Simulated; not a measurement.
# Band gap of CdTe (model structure, within 0.1 Å of P6₂22, No. 180, 6 atoms in the cell) at several levels of theory

No measured value is used here.

```csv
level (code),value (eV),cell (Å³/atom)
LDA,[?],29.24
PBEsol,0.10,30.31
PBEsol+SOC,0.00,30.31
r²SCAN,0.60,31.44
r²SCAN+SOC,0.61 (indirect),30.31
r²SCAN+rVV10,[?],30.82
HSE06,0.99,30.31
HSE06+SOC,0.88 (direct),30.31
PBE0,[?],30.31
r²SCAN0,1.91,30.31
```

Task: What belongs in the gaps?

Result: 
- LDA, value (eV): 0.07
- r²SCAN+rVV10, value (eV): 0.64
- PBE0, value (eV): 1.57

Computed values are for a static lattice. Spin–orbit coupling is included only where a level's name says +SOC; with heavier elements it mostly lowers gaps and can invert bands. A gap of zero means that the bands touch or overlap; how far they overlap is not shown.  Values are at the PBEsol cell; LDA at the level's own equilibrium cell; PBEsol at the level's own relaxed cell; r²SCAN at the level's own relaxed cell; r²SCAN+rVV10 at the level's own relaxed cell. Cutoffs and k meshes differ between the levels. The program's density-functional and Hartree–Fock values are scalar-relativistic unless marked +SOC, with PAW data made under PBE.

A model structure was made by putting elements into a prototype or built by hand; it is no filed structure, need not be a known phase, and can be a saddle point held by its symmetry.
